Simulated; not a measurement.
Start from BeSe in the zinc blende structure (space group F-43m, No. 216; a = 5.129 Å).

Levels (PAW): PBEsol (420 eV, no SOC); r2SCAN (500 eV, spin-orbit coupling left out).

Its gap is 2.47 eV with PBEsol and 3.08 eV with r2SCAN.

Perturbation: Te takes the place of Se on all its sites, then cell and atoms are relaxed.

With PBEsol the gap becomes 1.84 eV.

**Question.** If the r2SCAN correction stayed the same, what would the r2SCAN gap be, and what does the r2SCAN run give?

**Answer.** A rigid correction of +0.61 eV gives 2.45 eV. The r2SCAN run gives 2.31 eV, so the correction itself changes by -0.14 eV.

Single points use the geometry relaxed with PBEsol. Spin-orbit coupling, missing from the scalar runs, can matter with Te. Stability against distortions was not tested.
